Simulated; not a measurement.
Troubleshooting the program: a failed run on TaCo2 (Fd-3m, 6 atoms in the cell). The aim is a self-consistent single point with DFT, LDA (PW92), plane waves, default PAW files made with PBE.

Cell that was meant: a = 4.7447 Å, b = 4.7447 Å, c = 4.7447 Å, α = 60.00°, β = 60.00°, γ = 60.00°.

Part of the input:

Input:
```yaml
  spin_polarized: true
scf:
  occupations: { method: fermi_dirac, width: 0.05 }
  max_iter: 40
  convergence: { dr2_threshold: 1.0e-22 eV }
output:
  forces: true
  eigenvalues: true
```

Output (repeated stretches shortened):

```
SCF iter   1: F=—  HF=-39621.242772 eV  |F-HF|=—  |Δ(HF+E_count)|=         —  Δρ=2.88e-1 (↑2.88e-1 ↓1.67e-1)  dr2=8.47e0  dr2_m=3.51e1  M=2.769 μB ∫|m|=3.339 μB  β_m=0.30  ethr=3.10e-3  ⟨swp⟩=5.6  Hψ=6246  notcnv=0  defer=31
Mixer restart at iter 1: flushing history
all-band conjugate gradients solve this SCF's bands
preconditioner: auto → Kerker (q_TF=auto, 2.830 Å⁻¹)
   [... lines left out ...]
SCF iter  27: F=-39617.946985 eV  HF=-39617.946985 eV  |F-HF|=7.28e-12  |Δ(HF+E_count)|=  1.46e-11  Δρ=4.22e-14 (↑4.22e-14 ↓4.06e-14)  dr2=3.69e-24  dr2_m=3.41e-26  M=0.727 μB ∫|m|=0.801 μB  β_m=0.96  ethr=9.19e-19 (applied; sched 1.00e-12)  [...]
SCF iter  28: F=-39617.946985 eV  HF=-39617.946985 eV  |F-HF|=7.28e-12  |Δ(HF+E_count)|=  1.46e-11  Δρ=2.16e-14 (↑1.64e-14 ↓2.16e-14)  dr2=2.40e-25  dr2_m=2.04e-26  M=0.727 μB ∫|m|=0.801 μB  ethr=1.00e-12  ⟨swp⟩=7.7  Hψ=6032  notcnv=0
SCF 1 converged in 28 iterations: F = -39617.946985 eV  dr2 = 2.40e-25
Crystal: 6 atoms, lattice volume = 75.528 Å³
Starting moments: Σ|m| = 18 μB on 6 of 6 sites
   [... lines left out ...]
preconditioner: auto → Kerker (q_TF=auto, 2.830 Å⁻¹)
spin=Collinear: Kerker preconditioning applied to the charge; magnetization (m = ρ↑ − ρ↓) channel mixes plain (no charge-response kernel on spin).
spin-set hold released at iteration 12 (site moments contracting)
WARN: the starting moments were not kept: the SCF closed with an absolute magnetisation of 8.0e-1 μB, where they sum to 12 μB in size (4 sites) …
Absolute magnetization: 0.8007 μB (∫|ρ↑−ρ↓|, with the PAW one-centre terms)
Free energy (F): -39617.946985 eV
Fermi energy:    19.642296 eV
   [... lines left out ...]
Error: an SCF of a look from atoms behind the run's close used up what the SCFs ahead of it had left of `scf.max_iter`, one limit on all the SCFs of a step, of which they took 28, which ends the run. Ahead of it the run had converged on a state at a free energy of -39617.946985 eV, which is not given out: the interim result, where the run kept one, holds its report. With `scf.max_iter` left out, such an SCF is given up if it does not converge, and that state is kept, unless the step's total is reached in it. `scf.lower_state_search: off` leaves this SCF out, and `light` makes fewer such SCFs than `standard`. A run that writes checkpoints may have saved a state: a resume, of a kind [...]
```

Q: Find the mistake and give the fix.

A: The fault is the limit of 40 iterations, which all the SCFs of the step share. The first SCF met even the very tight threshold, in 28 iterations, and the further SCF, which checks for another state, ran out of what was left. The threshold is far tighter than needed and used up iterations, but loosening it alone would not do: with the default threshold the run takes 44 in all. To fix it, leave out `max_iter`, and the tight threshold with it. The run ended without a result after 40 iterations.

The sound input it was made from differs as follows (other fixes are possible):
```diff
-  max_iter: 40
-  convergence: { dr2_threshold: 1.0e-22 eV }
```

With that input, the run converged, with 44 iterations in all over 2 SCF loops: free energy E − TS (on the zero of these files) -39617.9470 eV; Fermi level (on the code's own zero) 19.64 eV; pressure -14.74 GPa; size of the cell's spin moment 0.73 μB (DFT, LDA (PW92), plane waves, default PAW files made with PBE).

On the sound input: the starting cell comes from a database of published, mostly measured structures (it also holds non-ambient and calculated ones), without a prior relaxation at this level. The moments shrank to a small part of their start, a low-spin state that need not be the lowest. The program warned that a starting moment was not kept. With a pressure of about -15 GPa the cell is away from its equilibrium volume at this level. The program's pressure includes its estimate of the finite-basis (Pulay) stress.
